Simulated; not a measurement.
NH3 on the 1x1 (111) surface of fcc Pt, one in a 2x2 cell, energies for each (27.3 Å²). Energies are against NH3(g), without zero-point or thermal terms; each row is named by its start. Relaxation kept the threefold symmetry, so NH3 could move up or down over its site but not slide to another.

Computed with PBE (plane waves to 420 eV, PAW).

### Question
Which site binds most strongly?
(A) hollow Pt-Pt-Pt over Pt at depth 4.6 Å
(B) hollow Pt-Pt-Pt over Pt at depth 2.3 Å
(C) top Pt

### Answer
C, top Pt. Adsorption energies: top Pt -0.61 eV; hollow Pt-Pt-Pt over Pt at depth 2.3 Å -0.02 eV; hollow Pt-Pt-Pt over Pt at depth 4.6 Å -0.02 eV.
